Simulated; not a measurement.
## ZrO2, response to strain

Take ZrO$_{2}$ (space group Pca2_1, No. 29) as the base.

```xyz
12
Lattice="5.2566 0.0000 0.0000 0.0000 5.0501 0.0000 0.0000 0.0000 5.0704" Properties=species:S:1:pos:R:3 pbc="T T T"
Zr     0.1649     1.3495     1.2539
Zr     5.0918     3.7006     3.7891
Zr     2.7932     3.7006     1.2539
Zr     2.4635     1.3495     3.7891
O      1.9302     0.3539     0.5512
O      3.3265     4.6963     3.0864
O      4.5585     4.6963     0.5512
O      0.6981     0.3539     3.0864
O      1.2199     2.7180     5.0704
O      4.0367     2.3321     2.5352
O      3.8483     2.3321     5.0704
O      1.4084     2.7180     2.5352
```

Cartesian axes are those of the cell as printed.

Strains are applied to the cell and any free atomic positions relax; under biaxial strain the out-of-plane vector relaxes too.

All numbers come from PBEsol (plane waves to 420 eV, PAW, scalar-relativistic without spin-orbit coupling).

Notes on the quantities. energy relative to the base: free energy F; pressure: mean of the normal stresses, compression positive.

```json
[
 {"change": "base", "band gap": "3.86 eV", "energy relative to the base": "0 meV/atom", "pressure": "-0.1 kbar", "gap character": "indirect, Γ → k = (0.200, 0.400, 0.400) in the run's primitive reciprocal basis"},
 {"change": "biaxial strain −0.79 %, plane normal [001], relaxed out of plane", "band gap": "3.86 eV", "energy relative to the base": "___", "pressure": "___", "gap character": "indirect, Γ → Y"},
 {"change": "biaxial strain +0.35 %, plane normal [001], relaxed out of plane", "band gap": "3.86 eV", "energy relative to the base": "+0.4 meV/atom", "pressure": "-10.2 kbar", "gap character": "indirect, Γ → k = (0.400, 0.200, 0.400) in the run's primitive reciprocal basis"},
 {"change": "isotropic strain +1.13 %", "band gap": "3.80 eV", "energy relative to the base": "+8.1 meV/atom", "pressure": "-64.6 kbar", "gap character": "indirect, Γ → k = (0.200, 0.400, 0.400) in the run's primitive reciprocal basis"},
 {"change": "uniaxial strain ε_zz = +5.85 %", "band gap": "3.56 eV", "energy relative to the base": "+43 meV/atom", "pressure": "-107.9 kbar", "gap character": "indirect, Γ → Y"},
 {"change": "tensor shear ε_xz = −3.84 %", "band gap": "3.80 eV", "energy relative to the base": "+17 meV/atom", "pressure": "19.6 kbar", "gap character": "indirect, Γ → k = (0.200, 0.400, 0.400) in the run's primitive reciprocal basis"},
 {"change": "tensor shear ε_xy = +0.41 %", "band gap": "3.86 eV", "energy relative to the base": "+0.3 meV/atom", "pressure": "0.1 kbar", "gap character": "indirect, Γ → Y₂"},
 {"change": "tensor shear ε_xz = −2.85 %", "band gap": "3.80 eV", "energy relative to the base": "+9.6 meV/atom", "pressure": "9.9 kbar", "gap character": "indirect, Γ → k = (0.200, 0.400, 0.400) in the run's primitive reciprocal basis"}
]
```

Complete the table.


- biaxial strain −0.79 %, plane normal [001], relaxed out of plane, energy relative to the base: +2.0 meV/atom
- biaxial strain −0.79 %, plane normal [001], relaxed out of plane, pressure: 24.1 kbar

Whether these cells are dynamically stable was not tested. This is not the structure that ZrO2 has at room temperature and ambient pressure. k-point labels follow each cell's own Brillouin zone. Band edges were sought on a 5×5×5 k-mesh and at high-symmetry points, so the conduction-band minimum is located only roughly: where its k-point changes but the gap doesn't, that is no sign of a real shift. The biaxial runs have the first two cell axes swapped against the printed cell, so their first two k components are swapped too.

The program is an electronic-structure code.
